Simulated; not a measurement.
**Pressure series in NiS2**

Consider NiS2 (space group Pnnm, No. 58; a = 4.5226 Å, b = 5.4882 Å, c = 3.4805 Å; non-magnetic; a cell from a computed database, its experimental status unchecked).

Cell and atoms are relaxed at each pressure.

Computed with plane-wave PAW DFT at the PBEsol level (unnamed code 420 eV), no SOC.

Notes on the quantities. enthalpy: H = E + PV relative to the base's energy.

```csv
change,enthalpy,shortest interatomic distance
base,–,2.099 Å
pressure −2 GPa,-0.18 eV/atom,2.104 Å
pressure −1 GPa,-0.09 eV/atom,2.102 Å
pressure 0.3 GPa,+0.03 eV/atom,2.098 Å
pressure 0.7 GPa,+0.06 eV/atom,2.097 Å
pressure 1.5 GPa,+0.13 eV/atom,2.094 Å
pressure 3 GPa,+0.27 eV/atom,2.090 Å
pressure 5 GPa,+0.44 eV/atom,2.085 Å
pressure 7.5 GPa,+0.66 eV/atom,2.078 Å
pressure 10 GPa,+0.87 eV/atom,2.072 Å
```

Load acts through the strain it causes; cell and atoms are relaxed under it. Whether these cells are dynamically stable was not tested. Competing high-pressure phases were not computed. Seeded moments were not kept for the base. The base started in P2_1 and relaxed to Pnnm at this level. The final runs are not spin-polarised. NiS2 has a high density of states at the Fermi level and may be magnetic at this level.
